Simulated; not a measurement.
The slab is Si(111) 1x1 surface, 6 top atoms, 3 bilayers, bottom bilayer H-capped and fixed, every top atom capped by F; cell 11.5 x 6.6 Å; about 7 Å thick over the host's atoms, 18 atoms held. Calculation: PBE-D3(BJ) (plane waves to 420 eV, PAW). Sampling: 1x2x1 k points. The slab states were run without spin polarisation. Slab thickness, cell and mesh are as stated and are not converged limits. No zero-point or entropy terms are included. Each state was relaxed from one prepared geometry.

One DMAC a cell is brought to Si(111):F. Relaxed result near the molecule:

```
atom    x (Å)  y (Å)   z (Å)
------  -----  -----  ------
F(15)   1.877  3.348  11.118
F(30)   3.775  0.066  11.123
F(31)   5.754  3.267  11.135
F(46)   7.729  0.063  11.122
F(47)   9.625  3.349  11.117
Al(b0)  5.764  3.362  13.565
Cl(b1)  5.755  5.510  13.512
C(b2)   4.026  2.506  13.771
H(b3)   3.226  3.042  13.245
H(b4)   4.043  1.463  13.426
H(b5)   3.751  2.486  14.837
C(b6)   7.509  2.519  13.764
H(b7)   7.512  1.492  13.373
H(b8)   8.314  3.088  13.280
H(b9)   7.761  2.451  14.835
```

What is the adsorption energy against the free DMAC and the slab before, and how much of it is dispersion?

-0.46 eV (negative: bound); the D3 term gives -0.39 eV of it. Its closest contacts to the rest of the cell: Al(b0)...F(31) 2.43 Å, H(b3)...F(15) 2.54 Å, H(b8)...F(47) 2.54 Å.

Here DMAC is dimethylaluminium chloride monomer.
